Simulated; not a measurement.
Defect calculation: Cu vacancy (V_Cu) in kesterite Cu2ZnSnS4

Computed with PBE, PAW (plane waves to 420 eV). Details: 64-site cell; 2×2×2 shifted k-points; start: the Cu(2) site; no spin–orbit coupling; no Hubbard U; the functional nearly closes the host's gap (0.05 eV); finite-size errors of tenths of an eV.

Neighbours after relaxation, in Å: of the emptied site: S 2.29, S 2.29, S 2.29, S 2.29.

```
charge  moment (μB)  largest move off a lattice site (Å)
------  -----------  -----------------------------------
0†       fractional                                 0.05
```

† Not settled in this cell, so no level is given: charge 0: fractional moment.

All states together cost around 60 core-minutes (rough).
